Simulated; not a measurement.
Consider the surface energy of the clean Si(100) slab with the (2×1) reconstruction of buckled dimers on both faces, the mean of the two. Reaction: 24 Si (diamond) → cell A.

Cell A: a slab of Si (diamond, Fd-3m) cut along (100), 24 atoms, rectangular cell of 3.87 × 7.74 Å (29.9 Å²), symmetry Pm within 0.02 Å, 15.2 Å thick under 16 Å of vacuum, in-plane vectors held at the crystal's; planes from bottom to top: Si × 2 | Si2 × 10 | Si × 2; each face ends in one buckled Si–Si dimer per cell (2.30 Å), so that all dimers of a face tilt the same way; spin state with PBE: run without spin, k-point mesh 8×4×1.
```xyz
24
Lattice="3.8677 0.0000 0.0000 0.0000 7.7353 0.0000 0.0000 0.0000 31.4838" Properties=species:S:1:pos:R:3 pbc="T T T"
Si     0.0000     1.1321     8.8665
Si     0.0000     3.3127     8.1231
Si     1.9338     0.0411     9.6034
Si     1.9338     3.6869     9.5023
Si     1.9338     1.9538    11.1056
Si     1.9338     5.6987    10.8076
Si     0.0000     1.8812    12.4405
Si     0.0000     5.7265    12.2145
Si     0.0000    -0.1202    13.6649
Si     0.0000     3.8583    13.7201
Si     1.9338    -0.1002    15.0208
Si     1.9338     3.8465    15.0971
Si     1.9338     1.8353    16.3868
Si     1.9338     5.7805    16.4641
Si     0.0000     1.8151    17.7622
Si     0.0000     5.7920    17.8216
Si     0.0000    -0.0436    19.2685
Si     0.0000     3.7862    19.0451
Si     1.9338    -0.0772    20.6743
Si     1.9338     3.8618    20.3793
Si     1.9338     1.9775    21.9130
Si     1.9338     5.6255    21.9538
Si     0.0000     3.0780    22.6311
Si     0.0000     5.2696    23.3392
```

Reference: Si (diamond, Fd-3m), 4 atoms in the cell, the relaxed perfect crystal repeated, atoms not moved again, k-point mesh 8×4×11 on the run's own vectors.

All numbers come from an electronic-structure code, plane waves with PAW, its PAW set soft_1, cutoff 420 eV, 500 eV for r2SCAN. The structures are at rest with PBE, within the held lattices; other levels are single points on them. HSE06 runs on coarser k-point meshes, mended by the PBE difference between the two meshes. Neutral cells; Fermi-Dirac smearing of at most 0.05 eV in the solids, energies taken to zero width. The lattices are those relaxed with PBE, so at other levels the solids can be strained, which adds to the spread. Larger cells are relaxed from a start prepared with the learned potential CHGNet till forces fall under 0.03 eV/Å, which some starts already meet. A dispersion term (D3(BJ), or D4 for r2SCAN) was computed beside these levels and is taken off wherever the name lacks it. Space groups of crystals are read within 0.01 Å. Static lattices, no vibrational contributions. No structure search was made; lower ones may exist. Values are for these cell sizes. Cell A has symmetry Pm within 0.02 Å and got no random move, so less symmetric positions, which may lie lower, weren't tried.

Problem. Predict the value from PBE.

Solution. 1.29 J/m², for 24 Si (diamond) → cell A.

Problem. What do the other levels give, and how wide is the spread?

Solution. 
```tsv
Level	value (J/m²)	less PBE
r2SCAN	1.49	0.20
HSE06	1.46	0.17
```

The levels shown span 0.20 J/m², from PBE (1.29) to r2SCAN (1.49).
